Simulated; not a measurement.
A working input for a (111) slab of FeAl (cut from a parent of space group no. 221; 8 atoms in the cell) (DFT, PBE, plane waves, default PAW files):

Input:
```yaml
# AlFe
crystal:
  lattice:
    - [4.03223100, 0.00000000, 0.00000000]
    - [2.01611600, 3.49201500, 0.00000000]
    - [0.00000000, 0.00000000, 17.88030000]
  atoms:
    - { symbol: Al, position: [0.30351600, 0.30351600, 0.33556500] }
    - { symbol: Al, position: [0.97018300, 0.97018300, 0.42952300] }
    - { symbol: Al, position: [0.63684900, 0.63684900, 0.52348700] }
    - { symbol: Al, position: [0.30351600, 0.30351600, 0.61745000] }
    - { symbol: Fe, position: [0.63684900, 0.63684900, 0.38254400] }
    - { symbol: Fe, position: [0.30351600, 0.30351600, 0.47650800] }
    - { symbol: Fe, position: [0.97018300, 0.97018300, 0.57047100] }
    - { symbol: Fe, position: [0.63684900, 0.63684900, 0.66443500] }
basis:
  ecutwfc: 420.0
kpoints:
  mp_grid: { grid: [6, 6, 1] }
hamiltonian:
  xc: pbe
  pseudopotentials: { kind: paw }
scf:
  occupations: { method: methfessel_paxton, width: 0.1 }
output:
  forces: true
  eigenvalues: true
  stress: true
```

The run converged in 14 iterations: free energy E − TS (on the zero of these files) -20068.8756 eV; Fermi level (on the code's own zero) 2.72 eV; pressure averaged over the cell with its vacuum -2.29 GPa; largest force (vector length) 1.310 eV/Å. Each of these slips is then made, one at a time:

(1)
```diff
-    - { symbol: Al, position: [0.30351600, 0.30351600, 0.33556500] }
+    - { symbol: al, position: [0.30351600, 0.30351600, 0.33556500] }
```

(2)
```diff
-  mp_grid: { grid: [6, 6, 1] }
+  mp_grid: { grid: [1, 1, 1] }
```

### Question
Predict the outcome of each change.

### Answer

(1) A mistyped element symbol. The program stopped before any SCF iteration.
```
Error: YAML parse error: error: line 8 column 17: `al` is not an element symbol (H … Og, case-exact)
  --> <input>:8:17
   |
 6 |     - [0.00000000, 0.00000000, 17.88030000]
 7 |   atoms:
 8 |     - { symbol: al, position: [0.30351600, 0.30351600, 0.33556500] }
   |                 ^ `al` is not an element symbol (H … Og, case-exact)
 9 |     - { s [...]
```

(2) A single k-point for a small metallic cell. The run converged in 24 iterations without an error; against the sound input the free energy rises by 278 meV/atom and the largest force goes from 1.310 to 2.034 eV/Å.

The starting cell has typed, rounded lattice constants, without a prior relaxation at this level. The slab is cut from that crystal, and its faces are unrelaxed. Its lattice was rescaled in the plane by a random factor within 2.5 % of one. Spin polarisation is off. The two faces of this cut differ, and no dipole correction was used. In the base run, forces exceed 1 eV/Å.

Left out of this page: 3 runs of the series outside the window shown, repeating another row's setting, or not comparable; 1 run of the series stopped by limits of time or memory.
